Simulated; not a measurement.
# What Te on a O site does to SiO2

Start from a 24-atom supercell of SiO₂ in the rutile structure (space group P4_2/mnm, No. 136; a = 4.195 Å, c = 2.678 Å) at its relaxed geometry.

Perturbation: one O atom is replaced by Te, atoms relaxed at fixed cell, starting from a slightly rattled geometry.

Calculations: PBEsol, PAW, 420 eV (no spin-orbit coupling). Settings: 6×6×6 k-points, 0.01 eV Fermi–Dirac smearing.

```json
{
  "pressure": "40.7 GPa (base 0.0 GPa)",
  "gap_of_the_supercell": "3.01 eV (base 5.35 eV)",
  "total_moment_of_the_cell": "0.0 μB",
  "largest_displacement_of_a_host_atom_from_its_site_in_the_perfect_cell": "1.05 Å",
  "shift_of_the_substituted_atom_off_its_lattice_site": "0.65 Å"
}
```

The cell is small, so the values are those of an ordered compound at a high defect concentration; dilute-limit values will differ. Spin-orbit coupling, missing from the scalar runs, can matter with Te. Seeded moments were not kept for Te on a O site. The defect cell is spin-polarised and ends with 0.0 μB.
